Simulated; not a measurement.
Levels about the gap of amorphous alumina (Al$_{42}$O$_{63}$) (105 atoms in a cell of 1114 Å³, 3.19 g/cm³; zone centre alone, so wide bands show as single levels with stretches between that a denser mesh fills), at the geometry that PBE relaxed, where it gives 0.0 GPa on a denser mesh. The participation number counts the atoms over which a state spreads; weights are charges in smoothed Voronoi cells. The levels come from a single point, so bond lengths are those of that geometry. Method of the levels: PBE, scalar-relativistic without spin-orbit coupling. Sampling: the zone centre alone; Fermi-Dirac width 0.02 eV; no spin polarisation. At PBE the levels at the filled edge of the gap are localised (band-tail or defect states), and the nearest spread-out levels lie 4.0 eV apart at the zone centre.

Preparation: random packing, a CHGNet melt and quench, and a DFT relaxation. O atoms were pushed apart under 1.9 Å during the dynamics, to hinder bonds among them. The hot cell started wider than the set density and was brought back towards it in steps. It is the lowest in DFT energy of 2 quenches. It is a model cell: composition and starting density were chosen by hand, and all elements were melted together. No dispersion term was used. Its density started from a set value of 3.19 and ended at 3.19 g/cm³. The quench (nominally 110 K/ps over its main leg) was far faster than any real one, so the model tends to hold more defects than a real film. One small periodic cell is one sample of the glass; other quenches scatter about these values. The volume was free in the relaxation, at fixed shape. Stress components on the final sampling reach 2.0 GPa.

```csv
"E - E(highest filled), eV",filling,participation number,largest on,weight O,weight Al
-0.42,filled,14.7,"O, 3 neighbours",0.95,0.05
-0.37,filled,11.9,"O, 3 neighbours",0.95,0.05
-0.36,filled,11.0,"O, 3 neighbours",0.95,0.05
-0.30,filled,8.6,"O, 3 neighbours",0.95,0.05
-0.16,filled,6.6,"O, 3 neighbours",0.96,0.04
-0.04,filled,4.8,"O, 3 neighbours",0.96,0.04
0.00,filled,4.6,"O, 2 neighbours",0.95,0.05
3.43,empty,79.3,"O, 3 neighbours",0.59,0.41
5.15,empty,33.8,"Al, 4 neighbours",0.60,0.40
5.26,empty,31.4,"Al, 4 neighbours",0.60,0.40
5.51,empty,42.9,"Al, 4 neighbours",0.63,0.37
5.82,empty,46.5,"Al, 5 neighbours",0.58,0.42
5.90,empty,65.6,"Al, 4 neighbours",0.63,0.37
5.96,empty,66.2,"O, 3 neighbours",0.63,0.37
```

Most localised among these is the filled level at +0.00 eV, on a O atom, which has 2 neighbours (Al 1.74 Å, Al 1.79 Å).
